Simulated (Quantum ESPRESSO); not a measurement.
Output of a Quantum ESPRESSO run (abridged):

```
     Message from routine setup:
     using ibrav=0 with symmetry is DISCOURAGED, use correct ibrav instead
     G-vector sticks info
     --------------------
     sticks:   dense  smooth     PW     G-vecs:    dense   smooth      PW
     Sum         681     681    213                17117    17117    2873

     bravais-lattice index     =            0
     lattice parameter (alat)  =       5.3870  a.u.
     unit-cell volume          =     196.4165 (a.u.)^3
     number of atoms/cell      =            2
     number of atomic types    =            2
     number of electrons       =        38.00
     number of Kohn-Sham states=           23
     kinetic-energy cutoff     =      75.0000  Ry
     charge density cutoff     =     300.0000  Ry
     scf convergence threshold =      1.0E-10
     mixing beta               =       0.7000
     number of iterations used =            8  plain     mixing
     Exchange-correlation= PBE
                           (   1   4   3   4   0   0   0)

     crystal axes: (cart. coord. in units of alat)
               a(1) = (   1.000000   0.000000   0.000000 )
               a(2) = (   0.000000   1.000000   0.000000 )
               a(3) = (   0.000000   0.000000   1.256397 )

     reciprocal axes: (cart. coord. in units 2 pi/alat)
               b(1) = (  1.000000  0.000000  0.000000 )
               b(2) = (  0.000000  1.000000  0.000000 )
               b(3) = (  0.000000  0.000000  0.795927 )

     ./Cu_ONCV_PBE-1.0.oncvpsp.upf
     Pseudo is Norm-conserving, Zval = 19.0
     Using radial grid of 1340 points,  6 beta functions with:

     ./Au_ONCV_PBE-1.0.oncvpsp.upf
     Pseudo is Norm-conserving, Zval = 19.0
     Using radial grid of 1278 points,  8 beta functions with:

     atomic species   valence    mass     pseudopotential
     Cu               19.00    63.54600     Cu( 1.00)
     Au               19.00   196.96660     Au( 1.00)

     16 Sym. Ops., with inversion, found

   Cartesian axes

     site n.     atom                  positions (alat units)
         1        Cu     tau(   1) = (   0.5000000   0.5000000   0.6281983  )
         2        Au     tau(   2) = (   0.0000000   0.0000000   0.0000000  )

     number of k points=    75  Gaussian smearing, width (Ry)=  0.0073
                       cart. coord. in units 2pi/alat
        k(    1) = (   0.0000000   0.0000000   0.0000000), wk =   0.0030864
        k(    2) = (   0.0000000   0.0000000   0.0994909), wk =   0.0061728
        k(    3) = (   0.0000000   0.0000000   0.1989817), wk =   0.0061728
   [... 72 lines left out ...]

     Dense  grid:    17117 G-vectors     FFT dimensions: (  30,  30,  40)

     Initial potential from superposition of free atoms

     starting charge      37.9997, renormalised to      38.0000

     Self-consistent Calculation

     iteration #  1     ecut=    75.00 Ry     beta= 0.70
     Davidson diagonalization with overlap
     ethr =  1.00E-02,  avg # of iterations =  3.4

     Threshold (ethr) on eigenvalues was too large:
     Diagonalizing with lowered threshold

     Davidson diagonalization with overlap
     ethr =  4.03E-04,  avg # of iterations =  1.1

     total energy              =    -639.74489384 Ry
     estimated scf accuracy    <       0.15232281 Ry

     iteration #  2     ecut=    75.00 Ry     beta= 0.70
     Davidson diagonalization with overlap
     ethr =  4.01E-04,  avg # of iterations =  3.1

     total energy              =    -639.61385711 Ry
     estimated scf accuracy    <       1.44310399 Ry

     iteration #  3     ecut=    75.00 Ry     beta= 0.70
     Davidson diagonalization with overlap
     ethr =  4.01E-04,  avg # of iterations =  2.5

     total energy              =    -639.83920318 Ry
     estimated scf accuracy    <       0.00904298 Ry

   [... 6 blocks of this kind left out ...]

     iteration # 10     ecut=    75.00 Ry     beta= 0.70
     Davidson diagonalization with overlap
     ethr =  2.22E-12,  avg # of iterations =  3.9

     total energy              =    -639.84032715 Ry
     estimated scf accuracy    <          3.1E-10 Ry

     iteration # 11     ecut=    75.00 Ry     beta= 0.70
     Davidson diagonalization with overlap
     ethr =  8.10E-13,  avg # of iterations =  2.1

     End of self-consistent calculation

          k = 0.0000 0.0000 0.0000 (  2131 PWs)   bands (ev):

   -93.0112 -86.7337 -50.3954 -50.3872 -50.3872 -38.0184 -37.9872 -37.9872
     9.5425  12.7824  12.9221  15.2004  15.2004  16.1448  16.5652  17.2238
    17.6065  17.8221  17.8221  22.0399  28.1252  28.8224  28.8224

          k = 0.0000 0.0000 0.0995 (  2163 PWs)   bands (ev):

   -93.0112 -86.7337 -50.3955 -50.3872 -50.3872 -38.0196 -37.9871 -37.9871
     9.7463  12.8246  12.9964  15.2330  15.2330  16.1803  16.5045  17.1768
    17.5655  17.6922  17.6922  20.8520  29.2185  29.2185  29.6186

   [... 73 blocks of this kind left out ...]

     the Fermi energy is    19.4064 ev

!    total energy              =    -639.84032715 Ry
     estimated scf accuracy    <          1.6E-12 Ry
     smearing contrib. (-TS)   =      -0.00021037 Ry
     internal energy E=F+TS    =    -639.84011678 Ry

     The total energy is F=E-TS. E is the sum of the following terms:
     one-electron contribution =    -293.73127268 Ry
     hartree contribution      =     166.12542001 Ry
     xc contribution           =     -60.28476971 Ry
     ewald contribution        =    -451.94949441 Ry

     convergence has been achieved in  11 iterations

     Forces acting on atoms (cartesian axes, Ry/au):

     atom    1 type  1   force =     0.00000000    0.00000000    0.00000000
     atom    2 type  2   force =     0.00000000    0.00000000    0.00000000

     Total force =     0.000000     Total SCF correction =     0.000000

          total   stress  (Ry/bohr**3)                   (kbar)     P=       27.85
   0.00014046   0.00000000   0.00000000           20.66        0.00        0.00
   0.00000000   0.00014046   0.00000000            0.00       20.66        0.00
   0.00000000   0.00000000   0.00028700            0.00        0.00       42.22

   JOB DONE.
```

Q: Write an input that gives this output.

A: Other spellings and defaults could give the same log, and not every line can be read from it. The input that was run (DFT, PBE, plane waves, SSSP 1.1.2 precision (PBE) pseudopotentials):

```fortran
&control
 calculation = 'scf',
 prefix = 'cuau',
 outdir = './tmp/',
 pseudo_dir = './',
 tprnfor = .true.,
 tstress = .true.,
/
&system
 ibrav = 0,
 nat = 2,
 ntyp = 2,
 ecutwfc = 75,
 occupations = 'smearing',
 smearing = 'gaussian',
 degauss = 0.0073499,
/
&electrons
 conv_thr = 1e-10,
 mixing_beta = 0.7,
/
ATOMIC_SPECIES
Cu    63.5460  Cu_ONCV_PBE-1.0.oncvpsp.upf
Au   196.9666  Au_ONCV_PBE-1.0.oncvpsp.upf
CELL_PARAMETERS bohr
   5.38704226     0.00000000     0.00000000
   0.00000000     5.38704226     0.00000000
   0.00000000     0.00000000     6.76826198
ATOMIC_POSITIONS crystal
Cu    0.50000000    0.50000000    0.50000000
Au    0.00000000    0.00000000    0.00000000
K_POINTS automatic
9 9 8  0 0 0
```

The starting cell comes from a database of computed structures (which also holds hypothetical and non-ambient phases and stackings), without a prior relaxation at this level. Spin polarisation is off.
